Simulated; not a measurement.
An unnamed-code run: AlFe in the CsCl structure, without spin polarisation, in the 2-atom cell left after a 4-atom antiferromagnetic start (↑↓, q = (1/2, 1/2, 1/2)) lost its moments and was relaxed; Kohn–Sham DFT with the PBE functional, run in the unnamed code with PAW and 420 eV plane waves, no SOC.

Input:

Unnamed-code input:
```yaml
crystal:
  lattice:
    - [2.8692412363, 0, 0]
    - [0, 2.8692412363, 0]
    - [0, 0, 2.8692412363]
  atoms:
    - { symbol: Al, position: [0.5, 0.5, 0.5] }
    - { symbol: Fe, position: [0, 0, 0] }
basis: { ecutwfc: 420, ecutrho_ratio: 4, xc_grid: 2, fft_grid_basis: typed }
kpoints: { mp_grid: { grid: [16, 16, 16] } }
hamiltonian:
  xc: pbe
  dispersion: none
  pseudopotentials: { kind: paw }
scf: { occupations: { method: fermi_dirac, width: 0.05 }, convergence: { dr2_threshold: 0.0000000002 } }
output: { forces: true, stress: true }
checkpoint: { write: state.ck, write_every: 1000 }
```

Output:

```
WARN dft: RAYON_NUM_THREADS=2 ignored (pool sized by the plan → 2); use --threads N
Pseudopotentials: kind: paw
Pseudopotential: Al, paw, valence charge 3
Pseudopotential: Fe, paw, valence charge 16
Functional definition: PBE
Crystal: 2 atoms, lattice volume = 23.621 Å³
Basis set: ecut = 420 eV, 461 PW (Γ), exchange–correlation on 40×40×40 points (8 copies of the dense FFT grid, shifted against one another)
Bands: 14, of which v1, the nominal top of the filled ones, is band 10 counted from 1 (9 counted from 0)
Symmetry: 48 space group operations
Space group: Pm-3m (ITA 221), of the structure as read, at distance tolerance 2.9e-5 Å
k-points: 165 of 4096
Initial density: superposition of atomic densities (neutral atoms: chi_scale 0, normalization atom), corrected by the library's trained network
Initial wavefunctions: pseudopotential atomic-orbital guess
Eigensolver: davidson
Functional: x = pbe(κ = 0.804, μ = 0.2195149727645171), c = pbe(β = 0.06672455060314922)
SCF iter   1: F=—  HF=-5018.597711 eV  |F-HF|=—  |Δ(HF+E_count)|=         —  Δρ=3.52e-3  dr2=2.04e-3  ethr=1.77e-3  ⟨swp⟩=4.5  Hψ=10789  notcnv=0
all-band conjugate gradients solve this SCF's bands
preconditioner: auto → none
SCF iter   2: F=—  HF=-5018.597546 eV  |F-HF|=—  |Δ(HF+E_count)|=   1.64e-4  Δρ=1.70e-3  dr2=5.07e-4  ethr=1.07e-5  ⟨swp⟩=1.3  Hψ=3789  notcnv=0
SCF iter   3: F=—  HF=-5018.597502 eV  |F-HF|=—  |Δ(HF+E_count)|=   4.49e-5  Δρ=1.47e-4  dr2=3.38e-6  ethr=2.67e-6  ⟨swp⟩=1.1  Hψ=2350  notcnv=0
SCF iter   4: F=—  HF=-5018.597593 eV  |F-HF|=—  |Δ(HF+E_count)|=   9.19e-5  Δρ=3.96e-5  dr2=2.07e-7  ethr=1.78e-8  ⟨swp⟩=2.1  Hψ=3154  notcnv=0
SCF iter   5: F=—  HF=-5018.597599 eV  |F-HF|=—  |Δ(HF+E_count)|=   5.36e-6  Δρ=1.06e-5  dr2=1.92e-8  ethr=1.09e-9  ⟨swp⟩=2.5  Hψ=3076  notcnv=0
SCF iter   6: F=—  HF=-5018.597599 eV  |F-HF|=—  |Δ(HF+E_count)|=   1.61e-9  Δρ=3.90e-6  dr2=2.56e-9  ethr=1.01e-10  ⟨swp⟩=1.1  Hψ=2329  notcnv=0
SCF iter   7: F=-5018.597599 eV  HF=-5018.597599 eV  |F-HF|=2.73e-11  |Δ(HF+E_count)|=  2.81e-10  Δρ=4.23e-7  dr2=2.88e-11  ethr=1.05e-12  ⟨swp⟩=3.0  Hψ=8369  notcnv=0
SCF 1 converged in 7 iterations: F = -5018.597599 eV  dr2 = 2.88e-11
SCF converged after 7 iterations
Free energy (F): -5018.597599 eV
Harris-Foulkes:  -5018.597599 eV  (|F-HF|=2.73e-11)
Internal energy: -5018.573347 eV  (E = F + TS)
E sigma→0 (E₀):  -5018.585473 eV
Entropy (-TS):   -0.024252 eV (-12.126 meV/atom)
Fermi energy:    14.038339 eV
--- Per-component energies (eV) ---
  E_band       = -245.717691
  E_kinetic    = 382.386574
  E_local      = -2739.639115  (includes V_loc(G=0)·N_el)
  E_nonlocal   = 226.180438
  E_hartree    = 1185.938791
  E_xc         = -160.098604
  E_vxc        = -184.039006  (∫ρ·V_xc dr)
  E_paw        = -1833.449163  (= ΣΔE_a)
  E_vpaw       = -302.485277  (= ΣTr[D̂ρ^β])
  E_aug_tail   = 0.000748  (compensation charges beyond the density's cutoff)
  E_ewald      = -2079.893016
  E_smearing   = -0.024252  (= −TS)
  E_closure    = -0.000000  (closes the sum)
  Σ components = -5018.597599   (vs F -5018.597599, Δ=0.00e0)
  [band-id]    e_kinetic+e_local+e_nonlocal+2·e_hartree+e_vxc+e_vpaw+e_augmentation_tail = -245.718057   (vs E_band -245.717691, Δ=-3.67e-4)
--- Forces (eV/Å), atoms counted from 1 ---
  atom   1  Al     0.00000000    -0.00000000    -0.00000000
  atom   2  Fe     0.00000000     0.00000000     0.00000000
  max |Σ_I F_I| component: 2.47e-31 eV/Å
--- Stress (GPa, compression-positive) ---
        0.026215       0.000000      -0.000000
        0.000000       0.026215       0.000000
       -0.000000       0.000000       0.026215
  P = ⅓ Tr σ = 0.0262 GPa (0.262 kbar)
  The stress holds the Pulay correction. Without it, at fixed plane waves, as pw.x and ABINIT print it: P = -0.0487 GPa
  The stress includes an estimate of the error left by incomplete SCF convergence (largest component 0.0004 GPa).
--- Band table ---
  band table: none
```

Each relaxation kept the symmetry of its starting cell; stability was not tested. Starting moments died away for ↑↓ start, q = (1/2, 1/2, 1/2), 4 atoms; a ferromagnetic solution, with about 0.70 μB per 2-atom cell, lies lower in energy at this level, so the state shown is not the PBE ground state.
